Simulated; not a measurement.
# Step by step: formation energy of the neutral 2 B_Si in Si (diamond, Fd-3m)

This concerns the formation energy of a full (001) layer of B in Si (diamond, Fd-3m), counted per two B atoms; it isn't that of an isolated pair of B_Si. Reaction: 2 B (R-3m) + 46 Si (diamond) → cell A.

A: a supercell of 48 sites of Si (diamond, Fd-3m), 5.42 × 5.42 × 32.5 Å, with two times B on a Si site (4 Si at 2.15 Å), which with their periodic images fill one whole (001) layer; the closest two of these centres are 3.8 Å apart; atoms over 4.5 Å from these centres sit 0.12 Å off their sites on average, since the Si layers spread along the long axis as the cell is held at the host's lattice; spin state with PBE: run without spin.

The program with PAW potentials; structures come from PBE+D3(BJ) relaxations, nuclei static, no net charge. The program runs with its default PAW set. Other levels take these structures. The lattices are those relaxed with PBE+D3(BJ), so at other levels the solids can be strained. Larger cells are relaxed from a start prepared with the learned potential CHGNet, on a coarser mesh till forces fall under 0.03 eV/Å, which some starts already meet. A dispersion term (D3(BJ), or D4 for r2SCAN) was computed beside these levels and is taken off wherever the name lacks it. Space groups of crystals are read within 0.01 Å. Mesh and cell size may move defect energies by 0.1 eV or more. The host distorts throughout a defect's cell, so the value holds the energy of that distortion too.

Total energies of the cells in eV, at zero smearing width. They compare only within one column; the weights balance every element.

```json
[
 {"cell": "A: Si:2 B_Si", "atoms": "48", "weight": "+1", "PBE": "-29556.60286"},
 {"cell": "B (R-3m)", "atoms": "12", "weight": "−1/6", "PBE": "-1870.94383"},
 {"cell": "Si (diamond)", "atoms": "48", "weight": "−23/24", "PBE": "-30518.63621"}
]
```

PBE: (-29556.60286) − 1/6 × (-1870.94383) − 23/24 × (-30518.63621) = 2.247 eV.
